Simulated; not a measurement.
**A computed series for Lu: element substitutions**

The parent structure is Lu in the hcp (Mg type) structure (space group P6_3/mmc, No. 194).

```
Lu
1.0
    3.44496     0.00000     0.00000
   -1.72248     2.98343     0.00000
    0.00000     0.00000     5.34875
Lu
2
Direct
  0.33333   0.66667   0.75000
  0.66667   0.33333   0.25000
```

Each row replaces one element on all its sites; cell and atoms are relaxed.

The values are results of PBEsol (PAW, scalar-relativistic without spin-orbit coupling), earlier PAW set, not measurements.

| change | density | shortest interatomic distance |
|---|---|---|
| base | 10.57 g/cm³ | 6.298 bohr |
| Lu → Sc | 3.16 g/cm³ | 5.989 bohr |
| Lu → Gd | 8.33 g/cm³ | 6.639 bohr |
| Lu → Sr | 2.78 g/cm³ | 7.917 bohr |

The magnetic state is the one reached from the starting moments; the real material's order can differ, and small cells can't hold many antiferromagnetic ones. The state of the 4f shell was not checked for lower solutions. Stability against distortions was not tested. Spin-polarised in the final run: Gd; the other runs are not. This is not the structure that Sr has at room temperature and ambient pressure.
